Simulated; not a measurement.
AlAs under load (space group R3m), r2SCAN with spin-orbit coupling, rigid bands. Condition of this run: uniaxial stress along [111] of -2 GPa (compression positive) (the target of the relaxation). Band gap 1.68 eV, N_c = 1.77e19 cm⁻³ and N_v = 1.08e19 cm⁻³ at 300 K, conductivity masses of 0.332 mₑ (electrons) and 0.516 mₑ (holes). Take k_BT = 0.02585 eV.

**Question.** What built-in voltage has an abrupt junction with N_A = 1e16 and N_D = 1e17 cm⁻³, all dopants ionised?

**Answer.** V_bi = E_g/e − (k_BT/e) ln(N_c N_v/(N_A N_D)) = 1.68 − 0.02585 × 12.16 = 1.37 V, for the computed gap.

**Question.** A film of it is 2 nm thick. Estimate the confinement energies in an infinite well.

**Answer.** ħ²π²/(2m t²) = 0.376 eV·nm²/(m/mₑ × t²) gives 283 meV for electrons and 182 meV for holes, so the gap would widen to about 2.15 eV. Finite barriers and nonparabolic bands lower this, and with several valleys or bands the heaviest mass along the normal sets the lowest level, not this average.

**Question.** What thermal injection velocity √(2k_BT/πm) limits a ballistic channel?

**Answer.** 9.34e6 cm/s for electrons and 7.49e6 cm/s for holes, a ratio of √(m_h/m_e) = 1.25, for dilute carriers.

Rigid bands with the computed gap; masses take one relaxation time for all states.
